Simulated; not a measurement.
A geometry from early in the relaxation of a constructed model of the (110) surface of bcc W, a cell of two sites (a+b, b-a) layer of In, one a cell, on the site that continues the host's stacking (bottom of the slab: a bare face, its two planes held).

```yaml
crystal:
  lattice:
    - [1.83845, 2.59996, 0.00000]
    - [-3.67690, 2.59996, 0.00000]
    - [0.00000, 0.00000, 30.00000]
  atoms:
    - { symbol: W, position: [0.50000, 0.00000, 0.26687] }
    - { symbol: W, position: [0.00000, 0.50000, 0.26687] }
    - { symbol: W, position: [0.00000, 0.00000, 0.34192] }
    - { symbol: W, position: [0.50000, 0.50000, 0.34192] }
    - { symbol: W, position: [0.50000, 0.00000, 0.41698] }
    - { symbol: W, position: [0.00000, 0.50000, 0.41698] }
    - { symbol: W, position: [0.00000, 0.00000, 0.49203] }
    - { symbol: W, position: [0.50000, 0.50000, 0.49203] }
    - { symbol: W, position: [0.50000, 0.00000, 0.56709] }
    - { symbol: W, position: [0.00000, 0.50000, 0.56709] }
    - { symbol: W, position: [0.00000, 0.00000, 0.64214] }
    - { symbol: W, position: [0.50000, 0.50000, 0.64214] }
    - { symbol: In, position: [0.50000, 0.00000, 0.73313] }
```

Slab: 13 atoms, 14.0 Å thick at the start with caps and adatoms (thin: gaps and levels are the slab's own); k 12x8x1, smearing 0.1 eV, dipole-corrected; one frame; symmetry of the start imposed; no spin, no spin-orbit, no U.

Question: Which of the free atoms feel forces over three tenths of the largest with PBE, and what are they? Held atoms (counted from 1): 1, 2, 3, 4.

Answer: 

| atom | Fx (eV/Å) | Fy | Fz |
|---|---|---|---|
| In13 | 0.00 | 0.00 | -0.77 |
| W10 | 0.00 | 0.00 | 0.45 |
| W9 | 0.00 | 0.00 | 0.40 |
